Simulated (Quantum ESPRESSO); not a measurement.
Input and output of a self-consistent single point for AlN (F-43m, 2 atoms in the cell) (Quantum ESPRESSO).

Computed with LDA (PZ), GBRV 1.5 ultrasoft (LDA) pseudopotentials (plane waves; Quantum ESPRESSO).

```yaml
crystal:
  lattice:
    - [0.00000, 2.18399, 2.18399]
    - [2.18399, 0.00000, 2.18399]
    - [2.18399, 2.18399, 0.00000]
  atoms:
    - { symbol: Al, position: [0.00000, 0.00000, 0.00000] }
    - { symbol: N, position: [0.75000, 0.75000, 0.75000] }
```

Reference input (self-consistent single point, DFT, PBE, plane waves, GBRV 1.5 ultrasoft (PBE) pseudopotentials): ecutwfc = 40 Ry; ecutrho = 200 Ry; occupations = fixed; potentials = {Al: al_pbe_v1.uspp.F.UPF, N: n_pbe_v1.2.uspp.F.UPF}; K_POINTS = automatic 9 9 9 0 0 0; nbnd = 8; conv_thr = 1e-11 Ry; mixing_beta = 0.3. This run's input differs from it in these lines:

```diff
@@ -22,4 +22,4 @@
 ATOMIC_SPECIES
-Al    26.9815  al_pbe_v1.uspp.F.UPF
-N     14.0070  n_pbe_v1.2.uspp.F.UPF
+Al    26.9815  al_lda_v1.uspp.F.UPF
+N     14.0070  n_lda_v1.2.uspp.F.UPF
 ATOMIC_POSITIONS {crystal}
```

The program printed (abridged):

```
     Self-consistent Calculation

     iteration #  1     ecut=    40.00 Ry     beta= 0.30

     total energy              =     -26.95115930 Ry
     estimated scf accuracy    <       0.61097607 Ry

     iteration #  2     ecut=    40.00 Ry     beta= 0.30

     total energy              =     -27.01572597 Ry
     estimated scf accuracy    <       0.03632412 Ry

     iteration #  3     ecut=    40.00 Ry     beta= 0.30

     total energy              =     -27.01971104 Ry
     estimated scf accuracy    <       0.00656120 Ry

   [... 6 blocks of this kind left out ...]

     iteration # 10     ecut=    40.00 Ry     beta= 0.30

     total energy              =     -27.01984531 Ry
     estimated scf accuracy    <          3.1E-11 Ry

     iteration # 11     ecut=    40.00 Ry     beta= 0.30
     End of self-consistent calculation

     highest occupied, lowest unoccupied level (ev):     6.6698   10.0720

!    total energy              =     -27.01984531 Ry
     estimated scf accuracy    <          9.6E-13 Ry

     convergence has been achieved in  11 iterations

     Forces acting on atoms (cartesian axes, Ry/au):

     atom    1 type  1   force =     0.00000000   -0.00000000    0.00000000
     atom    2 type  2   force =     0.00000000    0.00000000    0.00000000

     Total force =     0.000000     Total SCF correction =     0.000000

          total   stress  (Ry/bohr**3)                   (kbar)     P=      -27.60
  -0.00018763  -0.00000000  -0.00000000          -27.60       -0.00       -0.00
  -0.00000000  -0.00018763   0.00000000           -0.00      -27.60        0.00
  -0.00000000   0.00000000  -0.00018763           -0.00        0.00      -27.60

   JOB DONE.
```

The run converged in 11 iterations. Against the reference run the pressure goes from 5.35 to -2.76 GPa and the gap on the mesh goes from 3.495 to 3.402 eV.

The starting cell comes from a database of computed structures (which also holds hypothetical and non-ambient phases and stackings), without a prior relaxation at this level.
